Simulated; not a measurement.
Results of r²SCAN+rVV10 (plane waves, PAW) for AlB2-type AlB₂.

Run with plane-wave cutoff 560 eV, 24×24×18 k mesh (along the axes of the cell as run), Fermi–Dirac smearing 0.05 eV, scalar-relativistic PAW data made under PBE.

Computed at the level's own relaxed cell.

**Question.** Predict the lattice parameter c, pressure derivative B′ of the bulk modulus, equilibrium lattice constant a and bulk modulus B0.

**Answer.** 
- lattice parameter c: 3.266 Å
- pressure derivative B′ of the bulk modulus: 4.0
- equilibrium lattice constant a: 2.991 Å
- bulk modulus B0: 188 GPa

The run finds no gap.

Measured, for comparison: lattice parameter c 3.255 Å, lattice constant a 3.006 Å, bulk modulus 170 ± 1 GPa (300 K, no zero-point or thermal correction, Al-deficient sample, Al0.89B2; as tabulated in Loa et al. (2002), arXiv:cond-mat/0206051). Computed (rounded) less measured: lattice parameter c +0.3 %, lattice constant a -0.5 %, bulk modulus +11 %. A static lattice is as a rule a little smaller and stiffer than an uncorrected measurement, which narrows the difference in the lattice constant a and would widen misses of the other sign.

Note: the bulk modulus comes from volumes at which shape and atoms were relaxed.

Computed values are for the static lattice.

It cost about 8 core-minutes (a rough figure) of CPU time.

The program is a code for electronic structure.
